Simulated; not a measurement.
# Worked sum: energy of the reaction between neutral defects in SiC (4H, P6₃mc)

We look at the energy of the reaction between neutral defects in SiC (4H, P6₃mc). Reaction: 2 cell C → cell A + cell B. Negative: the products are lower in energy.

A: a supercell of 128 sites of SiC (4H, P6₃mc) with one empty Si site amid 4 C; four times N on a C site (3 Si at 1.78 Å); the closest two of these centres are 2.1 Å apart, the farthest 3.5 Å; spin state with PBE: run without spin.

B: a supercell of 128 sites of SiC (4H, P6₃mc) with one empty Si site amid 4 C; two times N on a C site (3 Si at 1.78 Å); the closest two of these centres are 2.1 Å apart, the farthest 3.5 Å; spin state with PBE: moments up on 1 and down on 1 atoms, net moment 0.0 μB a cell.

C: a supercell of 128 sites of SiC (4H, P6₃mc) with one empty Si site amid 4 C; three times N on a C site (3 Si at 1.78 Å); the closest two of these centres are 2.1 Å apart, the farthest 3.5 Å; an odd number of electrons; spin state with PBE: net moment 1.0 μB a cell.

Setting: static, neutral cells (PAW) whose structures rest at the PBE level. The program runs with its PAW set soft_1. Other levels take these structures. The lattices are those relaxed with PBE, so at other levels the solids can be strained, which adds to the spread. Larger cells are relaxed from a start prepared with the learned potential CHGNet till forces fall under 0.03 eV/Å, which some starts already meet. A dispersion term (D3(BJ), or D4 for r2SCAN) was computed beside these levels and is taken off wherever the name lacks it. Space groups of crystals are read within 0.01 Å. No search over spin orders was made beyond those shown. Cell A has symmetry P3m1 within 0.02 Å and got no random move, so less symmetric positions, which may lie lower, weren't tried. Cell C has symmetry P3m1 within 0.02 Å and got no random move, so less symmetric positions, which may lie lower, weren't tried.

Total energies of the cells in eV, at zero smearing width. They compare only within one column; the weights balance every element.

```csv
cell,atoms,weight,PBE,PBEsol
A: SiC:4 N_C + V_Si,127,+1,-56679.43880,-55507.87908
B: SiC:2 N_C + V_Si,127,+1,-56407.16410,-55237.69905
C: SiC:3 N_C + V_Si,127,−2,-56543.28247,-55372.76415
```

PBE: (-56679.43880) + (-56407.16410) − 2 × (-56543.28247) = -0.038 eV.

PBEsol: (-55507.87908) + (-55237.69905) − 2 × (-55372.76415) = -0.050 eV.

What follows from the PBE value: Per mole of the reaction as written, -0.038 eV × 96.485 = -3.7 kJ.
